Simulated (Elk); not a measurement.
Elk run on CdTe (F-43m, 2 atoms in the cell): self-consistent single point.

Computed with Elk 10.2.4 with PBEsol, all-electron FP-LAPW, Elk's shipped species files, default APW+lo basis.

```
CELL_PARAMETERS angstrom
      0.00000     3.29196     3.29196
      3.29196     0.00000     3.29196
      3.29196     3.29196     0.00000
ATOMIC_POSITIONS crystal
  Cd 0.00000 0.00000 0.00000
  Te 0.25000 0.25000 0.25000
```

Reference input (self-consistent single point, DFT, PBE, all-electron FP-LAPW, Elk's shipped species files, default APW+lo basis): xctype = 20; stype = 0; swidth = 0.0001 Ha; ngridk = 9 9 9; rmtscf = 0.97; maxscl = 100. This run's input differs from it in these lines:

```diff
@@ -4,3 +4,3 @@
 xctype
-  20
+  22
```

Output, abridged:

```
│ Self-consistent loop started │
│ Loop number : 1 │
 total energy                :     -12390.8730709
│ Loop number : 2 │
 total energy                :     -12390.9270545
RMS change in Kohn-Sham potential (target) :   0.1115553525     (  0.1000000000E-05)
Absolute change in total energy (target)   :   0.5398368207E-01 (  0.1000000000E-03)
│ Loop number : 3 │
 total energy                :     -12390.8948354
RMS change in Kohn-Sham potential (target) :   0.1071861906     (  0.1000000000E-05)
Absolute change in total energy (target)   :   0.1872325752E-01 (  0.1000000000E-03)
│ Loop number : 4 │
   [... lines left out ...]
Absolute change in total energy (target)   :   0.5360045470E-03 (  0.1000000000E-03)
│ Loop number : 14 │
 total energy                :     -12387.5649731
RMS change in Kohn-Sham potential (target) :   0.2014581699E-06 (  0.1000000000E-05)
Absolute change in total energy (target)   :   0.1443973542E-03 (  0.1000000000E-03)
│ Loop number : 15 │
 total energy                :     -12387.5649748
RMS change in Kohn-Sham potential (target) :   0.4705730350E-07 (  0.1000000000E-05)
Absolute change in total energy (target)   :   0.3442055822E-04 (  0.1000000000E-03)
Convergence targets achieved

│ Loop number : 16 │

Energies :
 Fermi                       :     0.949118066670E-01
 total energy                :     -12387.5649742

Density of states at Fermi energy :   0.8152437103E-05
 (states/Hartree/unit cell)

Estimated indirect band gap :   0.1788925550E-01
 from k-point      1 to k-point      1
Estimated direct band gap   :   0.1788925550E-01
 at k-point      1

Charges :
 core                        :    66.00000000
 valence                     :    34.00000000
 interstitial                :    3.814834048
 muffin-tins (core leakage)
  species :    1 (Cd)
   atom    1                 :    46.44073623     (  0.3754985138E-03)
  species :    2 (Te)
   atom    1                 :    49.74442973     (  0.6256222444E-03)
 total in muffin-tins        :    96.18516595
 total calculated charge     :    99.99683469
 total charge                :    100.0000000
 error                       :   0.3165307957E-02

│ Self-consistent loop stopped │
```

The run converged in 16 iterations. The count includes the last loop, which Elk runs after its targets are met. Against the reference run the gap on the mesh goes from 0.582 to 0.487 eV.

The starting cell comes from a database of computed structures (which also holds hypothetical and non-ambient phases and stackings), without a prior relaxation at this level. Its lattice was rescaled by a random factor within 2.5 % of one. Spin-orbit coupling is off. Values depend on the basis (sphere radii, cutoffs, local orbitals), which need not be converged.
